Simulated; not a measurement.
FeSi₂ (P4/mmm, No. 123, 3 atoms in the cell; start mp-20738; a measured phase of this formula has another space group): properties by level of theory

```
level (code)           lattice constant a (Å)  lattice parameter c (Å)  formation enthalpy (eV/atom)
---------------------  ----------------------  -----------------------  ----------------------------
LDA                            2.659                        ?                        -0.557
PBEsol                         2.676                    5.107                        -0.509
r²SCAN-D4                          ?                        ?                             ?
r²SCAN+rVV10                   2.675                    5.103                             ?
```

Task: Fill in the missing entries.

Result: 
- LDA, lattice parameter c (Å): 5.068
- r²SCAN-D4, lattice constant a (Å): 2.671
- r²SCAN-D4, lattice parameter c (Å): 5.094
- r²SCAN-D4, formation enthalpy (eV/atom): -0.255
- r²SCAN+rVV10, formation enthalpy (eV/atom): -0.237

Caveats: the relaxation could not lower the start's symmetry, so the cell can be a saddle point above a distorted one (LDA, PBEsol, r²SCAN-D4, r²SCAN+rVV10). The program's density-functional and Hartree–Fock values are scalar-relativistic unless marked +SOC, with PAW data made under PBE.

The crystal itself was run without spin with LDA, PBEsol, r²SCAN-D4, r²SCAN+rVV10; a magnetic state was not tried in these runs.

Computed values are for the static lattice.

A start named mp-… is a Materials Project structure, which need not be a measured phase.
